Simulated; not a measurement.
**Migration barriers: interstitial H in crystalline InGaZnO4 (ordered Ga and Zn layers), charge state +1**

Defect migration in crystalline InGaZnO4 (ordered Ga and Zn layers): interstitial H, charge state +1. Method: PBE, PAW (plane waves to 420 eV).

Cell of 189 host sites held at the relaxed PBE lattice; one k-point at (0.167, 0.250, 0.250); Fermi-Dirac width 0.01 eV, spin-restricted; finite-size errors left in. No zero-point or tunnelling terms. The charge state is imposed; whether it is stable for some Fermi level was not computed. Sites that were not tried may lie lower.

Barriers: single points on a 2×2×2 k-point mesh shifted by half a step along c at the bands' geometries.

```json
[
 {"Route": "H moves alone to another site", "Start site over the lowest site run (eV)": "0.11", "Hop (Å)": "1.38", "Forward barrier (eV)": "0.14", "Backward barrier (eV)": "0.14", "Neighbours at the start": "Ga at 2.09; O at 1.00, O at 1.63 Å", "Neighbours at the saddle": "Ga at 2.08; O at 0.97, 2 O at 2.12 Å", "Saddle order": "not checked, on a symmetry element", "Forward, on the band's own sampling (eV)": "0.14"},
 {"Route": "several atoms move together, H the farthest", "Start site over the lowest site run (eV)": "0.00", "Hop (Å)": "1.08", "Forward barrier (eV)": "0.59", "Backward barrier (eV)": "0.59", "Neighbours at the start": "O at 0.98 Å", "Neighbours at the saddle": "In at 2.13; 2 O at 1.27 Å", "Saddle order": "not checked", "Forward, on the band's own sampling (eV)": "0.61"}
]
```

Paths come from nudged elastic bands with a climbing image. Of the routes that converged and passed our checks, the lowest saddle point lies 0.25 eV above the lowest of the sites run (H moves alone to another site); other sites, such as split forms, and other routes may lie lower. In that hop H stays bonded to one O and only swings round it, while in the other route H passes from one O to another. No route between the two kinds of site was run, and neither hop alone is shown to carry H through the crystal, so 0.25 eV is not a barrier to long-range migration. A band can be held on a symmetry element, so unchecked saddle points there may be too high.
